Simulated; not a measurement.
Here is the system:

```
CELL_PARAMETERS angstrom
      0.00000     2.85437     2.85437
      2.85437     0.00000     2.85437
      2.85437     2.85437     0.00000
ATOMIC_POSITIONS crystal
  Sn 0.50000 0.50000 0.50000
  Se 0.00000 0.00000 0.00000
```

No spin polarisation.

Method: DFT with PBE, PAW potentials and a 420 eV plane-wave cutoff, spin-orbit coupling left out. k-mesh 9×9×9 (Γ-centred); smearing 0.05 eV (Fermi–Dirac).

Predict the pressure.

12.7 GPa.

Predict the space group.

Fm-3m (No. 225).

The cells carry an imposed strain or load. Stability against distortions was not tested. The cell was made from SnSe in the rock salt structure (space group Fm-3m, No. 225; a model cell) by this change: isotropic strain −5.81 %.
